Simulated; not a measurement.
System: cubic perovskite SrHfO₃ (cubic high-temperature phase). Method: r²SCANh (plane waves, PAW).

Settings: plane-wave cutoff 520 eV, 6×6×6 k mesh, Fermi–Dirac smearing 0.01 eV, scalar-relativistic PAW data made under PBE.

Cell (measured lattice):

```
HfSrO3
1.0
    4.11380     0.00000     0.00000
    0.00000     4.11380     0.00000
    0.00000     0.00000     4.11380
O Sr Hf
3 1 1
Direct
  0.50000   0.00000   0.00000
  0.00000   0.50000   0.00000
  0.00000   0.00000   0.50000
  0.50000   0.50000   0.50000
  0.00000   0.00000   0.00000
```

### Question
Estimate the band gap and smallest direct gap on the k points sampled that the calculation returns.

### Answer

- band gap = 5.22 eV (on the SCF k mesh)
- smallest direct gap on the k points sampled = 5.47 eV

Note: held by symmetry at 0 K, a high-temperature phase can be a saddle point; cell and atoms aren't relaxed at this level (pressure -0.3 GPa).

Spin–orbit coupling is not included.

Static lattice: no zero-point or thermal effects.

It cost roughly 3 core-minutes of CPU time.
